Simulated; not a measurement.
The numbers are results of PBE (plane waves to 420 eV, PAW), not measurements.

Planar average of the electrostatic potential across the slab, in eV from the Fermi level, for the (10-11) surface of W2C in its 1x1 cell (cut with top plane W, bottom plane W), outermost plane spacing 0.53 Å in the ideal cut (one of several cuts of this face), with 2 W a cell over the bulk's ratio:

(z (Å), V (eV)): (3.83, 4.32); (4.12, 4.32); (4.42, 4.32); (4.71, 4.31); (5.01, 4.31); (5.30, 4.30); (5.59, 4.28); (5.89, 4.24); (6.18, 4.17); (6.48, 4.03); (6.77, 3.75); (7.07, 3.21); (7.36, 2.09); (7.66, -0.09); (7.95, -3.11); (8.24, -6.43); (8.54, -9.56); (8.83, -12.42); (9.13, -14.14); (9.42, -14.83); (9.72, -14.86); (10.01, -14.48); (10.31, -13.96); (10.60, -13.36); (10.89, -12.27); (11.19, -11.33); (11.48, -10.91); (11.78, -10.69); (12.07, -10.89); (12.37, -12.00); (12.66, -13.34); (12.96, -14.37); (13.25, -14.51); (13.54, -14.37); (13.84, -13.34); (14.13, -12.00); (14.43, -10.89); (14.72, -10.69); (15.02, -10.91); (15.31, -11.33); (15.61, -12.27); (15.90, -13.36); (16.19, -13.96); (16.49, -14.48); (16.78, -14.86); (17.08, -14.83); (17.37, -14.14); (17.67, -12.42); (17.96, -9.56); (18.26, -6.43); (18.55, -3.11); (18.84, -0.09); (19.14, 2.09); (19.43, 3.21); (19.73, 3.75); (20.02, 4.03); (20.32, 4.17); (20.61, 4.24); (20.91, 4.28); (21.20, 4.30); (21.49, 4.31); (21.79, 4.31); (22.08, 4.32); (22.38, 4.32); (22.67, 4.32)

Set-up: 29 atoms, C9W20, 10.4 Å thick at the start (thin: gaps and levels are the slab's own); mesh 8x6x1; 0.1 eV smearing; dipole correction on; all atoms relaxed; held to the start's symmetry, so lower structures may exist; no spin, no spin-orbit, no U.

The vacuum level lies 4.32 eV above the Fermi level over the top face and 4.32 eV above it under the bottom face.
